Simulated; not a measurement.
Consider Sn (space group I4_1/amd, No. 141; a = 5.947 Å, c = 3.212 Å).

The values are results of PBE (plane waves to 420 eV, PAW, scalar-relativistic without spin-orbit coupling), not measurements.

One change was made to it. Results:

The shortest interatomic distance shrinks by 0.490 Å, from 3.080 Å to 2.590 Å; the density falls by 2.39 g/cm³ (6.94 g/cm³ → 4.55 g/cm³); the c/a ratio grows by 0.023 to 0.563.

Task: Which of these changes matches the shifts?
(A) Sn → Ru
(B) Sn → Zn
(C) Sn → Ti
(D) Sn → Ir

Result: C, Sn → Ti. For comparison, the shortest interatomic distance in the other runs: Sn → Ru gives 2.461 Å; Sn → Zn gives 2.547 Å; Sn → Ir gives 2.523 Å.

Stability against distortions was not tested. As relaxed here, Ti, Ru, Zn and Ir are hypothetical phases, not in the database extracts checked. All final runs are without spin polarisation.

The program is an electronic-structure code.
